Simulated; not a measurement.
**MgTe: energy against strain**

MgTe (zinc blende, F-43m, 34.477 Å³/atom at rest) under an equal strain ε in the (111) plane with the normal axis free, as in a coherent film. PBE in a plane-wave DFT program (PAW, default set), 420 eV, 9×9×9 Γ-centred mesh, Fermi-Dirac smearing 0.05 eV; ions are relaxed within the symmetry of each cell.

Here s stands for strain and y for E less E0.

| strain (%) | E less E0 (meV/atom) |
|---|---|
| -2.50 | ? |
| -1.25 | 2.09 |
| -0.83 | 0.91 |
| -0.42 | 0.23 |
| 0.00 | 0.00 |
| 0.42 | 0.24 |
| 0.83 | 0.92 |
| 1.25 | 2.08 |

Problem. Using a parabola, estimate the missing y at s = -2.50 from the other rows, showing the fit.

Solution. Least squares gives y = -0.001 + 0.0000·s + 1.3346·s². Residuals (row less fit): 0.006, -0.008, -0.004, 0.001, 0.006, 0.002, -0.004; standard error 0.007 (degrees of freedom: 4). Twice the quadratic coefficient over the volume, 2 × 1.3346 meV × 10⁴ × 0.1602 / 34.477 Å³, is twice the biaxial elastic modulus of this plane = 124 ± 0.4 GPa. At the withheld row, y = -0.001 + 0.0000 × (-2.50) + 1.3346 × (-2.50)² = 8.340 meV/atom. The calculation gives 8.52 meV/atom, 0.180 meV/atom above the prediction (2.1 % of the range of y in the table). The row lies outside the fitted rows, so this is an extrapolation. From the scatter of the fitted rows alone, a prediction at this place has a standard error of 0.025 meV/atom, so the miss is 7.2 times that.

One order more, fitted to all 13 runs of the series, follows each within 0.01, so the miss is the next term of a smooth law. MgTe stands in this structure, whereas wurtzite is the usual form. Rows are the converged runs of the series near zero and its far end; series whose fitted rows scatter by over a few per cent of the range, as at a crossing or softening among them, aren't shown in this form. Most that stay on the fit to the last digits aren't either.
